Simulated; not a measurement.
Take ZnO in the wurtzite structure (space group P6_3mc, No. 186; a = 3.235 Å, c = 5.211 Å) as the base.

All numbers come from an electronic-structure code, r2SCAN, PAW, cutoff 500 eV, no spin-orbit coupling.

Carriers are added at fixed cell with a uniform background, and the atoms relax; all runs are without spin polarisation, so magnetism from dense holes in the O 2p bands is left out; the Fermi–Dirac width is that of 300 K.

One change was made to it. Results:

The Fermi level relative to the doped band's edge (positive inside the band; to 0.05 eV) amounts to +0.40 eV; the gap character stays direct at Γ; the gap between the host's bands increases by 0.39 eV to 1.63 eV.

Problem. Name the change that was made.
A. holes 1.0×10^21 cm⁻³
B. electrons 1.0×10^21 cm⁻³
C. electrons 1.0×10^22 cm⁻³
D. holes 7.0×10^21 cm⁻³
E. holes 1.0×10^22 cm⁻³

Solution. E, holes 1.0×10^22 cm⁻³. For comparison, the gap between the host's bands in the other runs: holes 1.0×10^21 cm⁻³ gives 1.28 eV; electrons 1.0×10^22 cm⁻³ gives 1.03 eV; electrons 1.0×10^21 cm⁻³ gives 1.22 eV; holes 7.0×10^21 cm⁻³ gives 1.51 eV.

Charged cell with a jellium background: band edges are those of the host's band count, energies are not comparable with the neutral cell, and many-body gap narrowing is missing. Whether these cells are dynamically stable was not tested.
